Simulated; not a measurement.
Consider a (001) superlattice of 6 layers of AlN and 6 of TiN (both in the rock salt type), in-plane lattice that of AlN strained by +2 %; the cell holds Al6N12Ti6 (AlN held in this type, which need not be the stable form). TiN is a metal, and barriers are from its Fermi level to the edges of the other layer.

These are PBE (plane waves to 420 eV, PAW) values and carry that method's errors. No spin–orbit coupling; the runs are not spin-polarised. Its k-point mesh 13×13×2, Fermi–Dirac width 0.05 eV.

### Question
Predict its period and band alignment.

### Answer
* **period**: 24.99 Å
* **in-plane lattice vector**: 2.936 Å
* **strain of bulk AlN held on this lattice, in plane and along the normal**: +2.00 %, then -1.49 %
* **strain of bulk TiN held on this lattice, in plane and along the normal**: -2.24 %, then +1.04 %
* **hole barrier (PBE)**: 1.56 eV
* **electron barrier (PBE)**: 2.38 eV
